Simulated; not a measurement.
The parent structure is ZnS in the zinc blende structure (space group F-43m, No. 216; a = 5.443 Å). Axes: x, y, z lie along the cube axes.

Computed with PBE (PAW; 420 eV plane waves; spin-orbit coupling left out), earlier PAW set.

Strains are applied to the cell and any free atomic positions relax.

One change was made to it. Results:

| quantity | base | after |
|---|---|---|
| electron mass | 0.17 mₑ (at Γ) | 0.17 mₑ (at Γ) |
| band gap | 2.01 eV | 1.99 eV |

Q: What was done to the base?
A) uniaxial strain ε_yy = +2.46 %
B) isotropic strain −1.06 %
C) tensor shear ε_xy = +0.46 %

A: C, tensor shear ε_xy = +0.46 %. For comparison, the band gap in the other runs: uniaxial strain ε_yy = +2.46 % gives 1.88 eV; isotropic strain −1.06 % gives 2.15 eV.

Effective masses come from finite differences of ±0.01 Å⁻¹. Stability against distortions was not tested.
